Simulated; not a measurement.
A self-consistent single point of In (P6_3/mmc, 4 atoms in the cell) with the unnamed code.

Method: PBEsol, default PAW files made with PBE (plane waves; the unnamed code).

```xyz
4
Lattice="3.3505 0.0000 0.0000 -1.6752 2.9016 0.0000 0.0000 0.0000 10.7801" Properties=species:S:1:pos:R:3 pbc="T T T"
In     0.0000     0.0000     0.0000
In     0.0000     0.0000     5.3901
In     0.0000     1.9344     2.6950
In     1.6752     0.9672     8.0851
```

Reference input (self-consistent single point, DFT, PBEsol, plane waves, default PAW files made with PBE): kpoints.mp_grid.grid = 11 11 3; hamiltonian.xc = pbesol; hamiltonian.pseudopotentials = {kind: paw} (the program's default PAW files); scf.occupations.method = cold; scf.occupations.width = 0.2 eV. This run's input differs from it in these lines:

Unnamed-code input:
```diff
@@ -17,3 +17,3 @@
 scf:
-  occupations: { method: cold, width: 0.2 }
+  occupations: { method: gaussian, width: 0.05 }
 output:
```

Output (repeated stretches shortened):

```
SCF iter   1: F=—  HF=-22101.641803 eV  |F-HF|=—  |Δ(HF+E_count)|=         —  Δρ=2.87e-3  dr2=9.06e-3  ethr=1.77e-3  ⟨swp⟩=6.7  Hψ=4406  notcnv=0  defer=1
all-band conjugate gradients solve this SCF's bands
preconditioner: auto → Kerker (q_TF=auto, 2.428 Å⁻¹)
SCF iter   2: F=—  HF=-22101.632455 eV  |F-HF|=—  |Δ(HF+E_count)|=   9.35e-3  Δρ=1.40e-3  dr2=2.59e-3  ethr=1.74e-5  ⟨swp⟩=2.5  Hψ=2111  notcnv=0  defer=5
   [... lines left out ...]
SCF iter   4: F=—  HF=-22101.631401 eV  |F-HF|=—  |Δ(HF+E_count)|=   7.04e-6  Δρ=3.91e-4  dr2=1.36e-4  ethr=3.16e-7  ⟨swp⟩=2.0  Hψ=1813  notcnv=0  defer=5
SCF iter   5: F=—  HF=-22101.631346 eV  |F-HF|=—  |Δ(HF+E_count)|=   5.49e-5  Δρ=1.50e-4  dr2=1.91e-5  ethr=2.61e-7  ⟨swp⟩=3.0  Hψ=1789  notcnv=0  defer=5
SCF iter   6: F=—  HF=-22101.631337 eV  |F-HF|=—  |Δ(HF+E_count)|=   8.81e-6  Δρ=2.46e-5  dr2=5.08e-7  ethr=3.67e-8  ⟨swp⟩=2.0  Hψ=1702  notcnv=0  defer=5
SCF iter   7: F=-22101.631337 eV  HF=-22101.631337 eV  |F-HF|=1.17e-9  |Δ(HF+E_count)|=   2.30e-7  Δρ=1.68e-6  dr2=3.63e-9  ethr=1.92e-10  ⟨swp⟩=7.8  Hψ=4620  notcnv=0
SCF 1 converged in 7 iterations: F = -22101.631337 eV  dr2 = 3.63e-9
Free energy (F): -22101.631337 eV
Internal energy: -22101.627225 eV  (E = F + TS)
E sigma→0 (E₀):  -22101.629281 eV
Entropy (-TS):   -0.004112 eV (-1.028 meV/atom)
Fermi energy:    10.010138 eV
--- Forces (eV/Å), atoms counted from 1 ---
  atom   1  In     0.00000000    -0.00000000     0.00000000
   [... zero for the other atoms too ...]
--- Stress (GPa, compression-positive) ---
       -0.999067      -0.000000      -0.000000
       -0.000000      -0.999067       0.000000
       -0.000000       0.000000      -1.192173
  P = ⅓ Tr σ = -1.0634 GPa (-10.634 kbar)
  The stress holds the Pulay correction. Without it, at fixed plane waves, as pw.x and ABINIT print it: P = -1.1007 GPa
```

The run converged in 7 iterations. Against the reference run the free energy stays essentially unchanged (within 1 meV/atom) and the pressure stays near -1.06 GPa while the zz stress (positive for compression) goes from -0.80 to -1.19 GPa. Both runs use the same 11 × 11 × 3 mesh, so this shift is a matter of smearing and k-point sampling, not a property of the metal: the single stress components aren't converged here, though their mean hardly moves.

The starting cell was generated: these elements placed on a structure prototype, without a prior relaxation; it need not be a known phase or ordering of this composition. The unnamed code's pressure includes its estimate of the finite-basis (Pulay) stress.
